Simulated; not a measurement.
Take Te (space group P3_121, No. 152; a = 4.5211 Å, c = 5.9549 Å; made of chains) as the base. Axes: x lies along a and z along c of the hexagonal cell.

The values are results of PBE, no SOC, earlier PAW set, not measurements.

Perturbation: the cell is stretched by 4.48 % along x with no lateral relaxation; the atoms relax in the strained cell.

Task: Predict the stress tensor and what it implies for the stiffness.

Result: Stress of the strained cell less that of the base (GPa, compression positive):
```
  -0.87    0.00    0.00
   0.00   -0.22   -0.34
   0.00   -0.34   -0.66
```

Then −Δσ_ii/ε with ε = 0.0448 gives secant stiffness values (nonlinear terms included at this strain): C11 ≈ 19 GPa and C13 ≈ 15 GPa.

As a check, the harmonic strain energy −½ V₀ Δσ:ε is 4.3 meV/atom; the computed energy rise is 4.8 meV/atom.

Stability against distortions was not tested. No dispersion term is included, though the crystal is made of layers, chains or molecules, so its spacings can come out too wide.
